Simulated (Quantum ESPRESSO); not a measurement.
## Short convergence ladders for MgTl (P4mm, 2 atoms in the cell)

```xyz
2
Lattice="3.6196 0.0000 0.0000 0.0000 3.6196 0.0000 0.0000 0.0000 3.6196" Properties=species:S:1:pos:R:3 pbc="T T T"
Mg     0.0000     0.0000     0.0500
Tl     1.8098     1.8098     1.8098
```

Base method: LDA (PZ), GBRV 1.5 ultrasoft (LDA) pseudopotentials (plane waves; Quantum ESPRESSO).

Base settings: ecutwfc = 40 Ry; ecutrho = 200 Ry; occupations = smearing; smearing = gaussian; degauss = 0.0073499 Ry; potentials = {Mg: mg_lda_v1.4.uspp.F.UPF, Tl: tl_lda_v1.2.uspp.F.UPF}; K_POINTS = automatic 3 3 3 0 0 0; conv_thr = 1e-11 Ry; mixing_beta = 0.3.

The count of work is k-points × plane waves × bands × iterations; it is no time. Core times come from one kind of shared machine, to one figure; runs under 30 s give none.

**The cutoff for these potential files**

Moved along: ecutrho.

The second cell is the first with its lattice scaled by 0.98.

The mesh stays at the base's, so the ladder's end is converged at best in this setting alone.

Only quantities that move along the ladder and can be compared are tabulated.

```tsv
ecutwfc	free energy less the last step's (meV/atom)	energy of the compressed cell less the first (meV/atom)	pressure (GPa)	largest difference of a force vector from the last step's (eV/Å)	count of work / last
18 Ry	6962.98	-8.32	-178.74	0.073	0.12
28 Ry	241.64	33.74	-6.50	0.001	0.19
34 Ry	79.46	33.66	0.55	0.000	0.28
60 Ry	6.22	33.86	1.95	0.000	0.65
80 Ry	0.00	34.05	2.11	0.000	1.0
```

Coarsest ecutwfc that holds the forces within 0.005 eV/Å of the last step, with all finer ones: 28 Ry, at 0.19 of the last step's count of work; the step before is off by 0.073 eV/Å.

Coarsest ecutwfc that holds the energy of the compressed cell less the first within 1 meV/atom of the last step, with all finer ones: 28 Ry, at 0.19 of the last step's count of work; the step before is off by 42 meV/atom.

Coarsest ecutwfc that holds the free energy within 5 meV/atom: not settled: the last two steps still differ by 6.2 meV/atom, over half the tolerance, so the ladder does not show it.

At the lowest cutoff the pressure lies 181 GPa under the last step's, the usual sign of Pulay stress in an incomplete plane-wave basis.

**The relaxed cell against the cutoff**

On MgTl (Pm-3m, 2 atoms in the cell): atoms on their sites.

In this ladder: calculation = vc-relax; tprnfor = default; tstress = default. Moved along: ecutrho.

The mesh stays at the base's, so the ladder's end is converged at best in this setting alone.

Only quantities that move along the ladder and can be compared are tabulated.

```csv
ecutwfc,relaxed volume (Å³/atom),relaxation steps,core time / last (rough)
20 Ry,16.553,3,–
24 Ry,18.993,5,–
28 Ry,22.259,3,–
34 Ry,23.950,3,–
40 Ry,24.283,3,–
48 Ry,24.801,4,0.4
60 Ry,24.694,4,0.6
80 Ry,24.803,4,1
```

Coarsest ecutwfc that holds the relaxed volume within 0.124 Å³/atom: not settled: the last two steps still differ by 0.11 Å³/atom, over half the tolerance, so the ladder does not show it.

At the lowest cutoff the cell relaxes to a volume 33 % smaller than at the highest.

On the base run: the starting cell comes from a database of computed structures (which also holds hypothetical and non-ambient phases and stackings), without a prior relaxation at this level. Its lattice was rescaled by up to half a per cent. One atom was moved a little off its site on purpose. Without a gap this mesh is coarse (it stands for a supercell whose shortest vector is 11 Å).
